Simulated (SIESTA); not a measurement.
Input and output of a relaxation of the atoms for Ca3BiN (cubic Pm-3m, lowered to P4mm at the start by moving one atom; 5 atoms in the cell) (SIESTA).

Computed with LDA PW92, numerical atomic orbitals DZP, PseudoDojo LDA standard norm-conserving potentials (rewritten from UPF to PSML) run with SIESTA.

The change in words: one atom moved by 0.15 angstrom; MD.TypeOfRun: default → Broyden; MD.Steps: default → 40; MD.MaxForceTol: default → 0.001 eV/Ang. Reference geometry:
```
Ca3BiN
1.0
    4.91505     0.00000     0.00000
    0.00000     4.91505     0.00000
    0.00000     0.00000     4.91505
Ca Bi N
3 1 1
Direct
  0.50000   0.00000   0.50000
  0.00000   0.50000   0.50000
  0.50000   0.50000   0.00000
  0.00000   0.00000   0.00000
  0.50000   0.50000   0.50000
```

Reference input (self-consistent single point, DFT, LDA PW92, numerical atomic orbitals DZP, PseudoDojo LDA standard norm-conserving potentials (rewritten from UPF to PSML)): XC.functional = LDA; XC.authors = PW92; potentials = PseudoDojo LDA standard; PAO.BasisSize = DZP; PAO.EnergyShift = 0.01 Ry; MeshCutoff = 350 Ry; kgrid.MonkhorstPack = 5 5 5; OccupationFunction = FD; ElectronicTemperature = 20 meV; MaxSCFIterations = 150; SCF.Mixer.Method = Pulay; SCF.Mixer.Weight = 0.2. This run's input differs from it in these lines:

```diff
@@ -20,3 +20,3 @@
      2.457525500    0.000000000    2.457525500  1
-     0.000000000    2.457525500    2.457525500  1
+     0.150002441    2.457525500    2.457525500  1
      2.457525500    2.457525500    0.000000000  1
@@ -45,2 +45,5 @@
 Diag.ParallelOverK           true
+MD.TypeOfRun                 Broyden
+MD.Steps                     40
+MD.MaxForceTol               0.001 eV/Ang
 WriteForces                  true
```

Log, with long lists cut:

```
        iscf     Eharris(eV)        E_KS(eV)     FreeEng(eV)     dDmax    Ef(eV) dHmax(eV)
   scf:    1    -5613.679402    -5650.040530    -5650.040530  1.665020 -4.574983 19.253134
   scf:    2    -5663.663147    -5658.511462    -5658.511462  0.315140 -4.466784  5.803039
   scf:    3    -5659.371737    -5659.470840    -5659.470840  0.158637 -4.243390  1.334789
   scf:    4    -5657.385968    -5658.884716    -5658.884716  0.152434 -4.385154  5.152073
   scf:    5    -5659.907653    -5659.575371    -5659.575371  0.062839 -4.307333  1.026370
   [... 2 lines left out ...]
   scf:    8    -5659.604431    -5659.604385    -5659.604385  0.004725 -4.266099  0.003394
   scf:    9    -5659.604377    -5659.604383    -5659.604383  0.000935 -4.265474  0.009653
   scf:   10    -5659.604386    -5659.604385    -5659.604385  0.000379 -4.265460  0.000168
   scf:   11    -5659.604385    -5659.604385    -5659.604385  0.000006 -4.265471  0.000093
SCF Convergence by DM+H criterion
max |DM_out - DM_in|         :     0.0000062604
max |H_out - H_in|      (eV) :     0.0000933591
SCF cycle converged after 11 iterations

Using DM_out to compute the final energy and forces

siesta: E_KS(eV) =            -5659.6044

siesta: E_KS - E_eggbox =     -5659.6044

siesta: Atomic forces (eV/Ang):
     1    0.427834   -0.000000   -0.000000
     2   -1.933620   -0.000000   -0.000000
     3    0.427834   -0.000000   -0.000000
     4    0.090069    0.000000    0.000000
     5    0.987564   -0.000000    0.000000
   Tot   -0.000320    0.000000    0.000000
   Max    1.933620
   Res    0.582430    sqrt( Sum f_i^2 / 3N )
   Max    1.933620    constrained

Stress tensor Voigt[x,y,z,yz,xz,xy] (kbar):      -46.18      -32.92      -32.92        0.00        0.00        0.00
   [... lines left out ...]
outcell: Cell volume (Ang**3)        :    118.7365
        iscf     Eharris(eV)        E_KS(eV)     FreeEng(eV)     dDmax    Ef(eV) dHmax(eV)
siesta: FreeEng =     -5659.745792
siesta: Cell volume =        118.736457 Ang**3
siesta:          32.79390033         32.79114025  kBar
   [... lines left out ...]
   5  6.169   1.631  -0.002   1.940   1.940   1.940  -0.435  -0.435  -0.435
              0.002   0.002   0.010   0.002   0.010

mulliken: Qtot =       50.000

Mulliken Atomic Populations:
Atom #   charge [q] valence [e]  Species
     1     0.768339    9.231661  Ca
     2     0.768343    9.231657  Ca
     3     0.768339    9.231661  Ca
     4    -1.136446   16.136446  Bi
     5    -1.168575    6.168575  N
 Total    -0.000000
```

The run converged, with the atoms back in the cubic arrangement and the cell held fixed.

Summary of the result:
| Item | Result |
|---|---|
| Free energy E − TS | -5659.7458 eV |
| Top of the valence band (on the code's own zero) | -4.60 eV |
| Gap on the k-point mesh | 0.67 eV |
| Pressure | 3.28 GPa |
| Relaxation steps | 23 |

The starting cell comes from a database of computed structures (which also holds hypothetical and non-ambient phases and stackings), without a prior relaxation at this level. Its lattice was rescaled by up to half a per cent. For this run, on top of that: one atom moved by 0.15 angstrom. Spin-orbit coupling is off. Values carry the incompleteness of an atom-centred basis. The Ca basis here has no d functions, though Ca's empty 3d shell takes part in bonding and in the lowest conduction bands. This can raise the gap and shift the pressure, even in sign, so neither is a converged LDA value.

Cost on one core of a shared machine: roughly 2 min.
